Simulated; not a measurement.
Base system: PtS2 in the CdI2 type structure (space group P-3m1, No. 164; a = 3.5596 Å, c = 4.3822 Å; relaxed with 0.1 eV smearing). At this level the layers are pulled much closer together than in real PtS2, a layered semiconductor, and the cell is metallic, so the stiffness below is that of this collapsed cell and not of the real crystal. Axes: x lies along a and z along c of the hexagonal cell.

Computed with PBEsol-D3(BJ), no spin-orbit coupling, earlier PAW set.

One thing is altered: the cell is scaled by 1.0288 in all directions; the atoms relax in the strained cell.

Q: Predict the stress tensor and what it implies for the stiffness.

A: Stress of the strained cell less that of the base (GPa, compression positive):
```
   -9.3     0.0     0.0
    0.0    -9.3     0.0
    0.0     0.0    -3.5
```

Then B = −ΔP/(ΔV/V₀) with ΔV/V₀ = 0.0889 gives secant stiffness values (nonlinear terms included at this strain): B (at held cell shape, above the free-shape value) ≈ 83 GPa.

As a check, the harmonic strain energy −½ V₀ Δσ:ε is 32 meV/atom; the computed energy rise is 36 meV/atom.

Stability against distortions was not tested. The final runs are not spin-polarised.
